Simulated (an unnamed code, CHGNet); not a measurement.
# WBr6 (R-3, No. 148; structure not from a measured cell): equilibrium volume per atom by level of theory

No measured value is used here.

Problem. Put these levels in order of the equilibrium volume per atom that they give for WBr6 (R-3, No. 148; structure not from a measured cell), smallest first: CHGNet-r²SCAN (CHGNet), LDA (unnamed code), PBEsol (unnamed code), r²SCAN-D4 (unnamed code).

Solution. LDA (26.52 Å³/atom), PBEsol (29.35 Å³/atom), r²SCAN-D4 (30.27 Å³/atom), CHGNet-r²SCAN (31.55 Å³/atom)

Density-functional levels without +SOC have no spin–orbit coupling. CHGNet-r²SCAN, PBEsol, LDA, r²SCAN-D4: the relaxation could not lower the start's symmetry, so the cell can be a saddle point above a distorted one. The unnamed code's density-functional and Hartree–Fock values are scalar-relativistic unless marked +SOC, with PAW data made under PBE.

Machine-learned potentials (CHGNet-r²SCAN) are trained on DFT data, which may include these solids.
